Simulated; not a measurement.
## How the bulk modulus B0 of MoS₂ (R3m, No. 160, 3 atoms in the cell; start mp-1434; a measured phase of this formula has another space group) moves with the method

No measured value is used here.

| level (code) | value (GPa) | cell (Å³/atom) |
|---|---|---|
| LDA | ___ | 16.91 |
| PBE | 1.46 | 21.59 |
| PBEsol | 17.3 | 17.93 |
| r²SCAN | 17.6 | 19.04 |

### Question
What belongs in the gaps?

### Answer

- LDA, value (GPa): 40.9

The crystal itself was run without spin with LDA, PBE, PBEsol, r²SCAN; a magnetic state was not tried in these runs. LDA, PBE, PBEsol, r²SCAN: the bulk modulus is −V dP/dV from two relaxed cells at ±2 % in volume. LDA, PBE, PBEsol, r²SCAN: the relaxation could not lower the start's symmetry, so the cell can be a saddle point above a distorted one. The crystal is layered and no level has a dispersion correction: PBE hardly binds the layers, hence its large cell and tiny bulk modulus. Each level is taken at its own relaxed cell. Cutoffs differ between the levels. The program's density-functional and Hartree–Fock values are scalar-relativistic unless marked +SOC, with PAW data made under PBE.

A start named mp-… is a Materials Project structure, which need not be a measured phase.
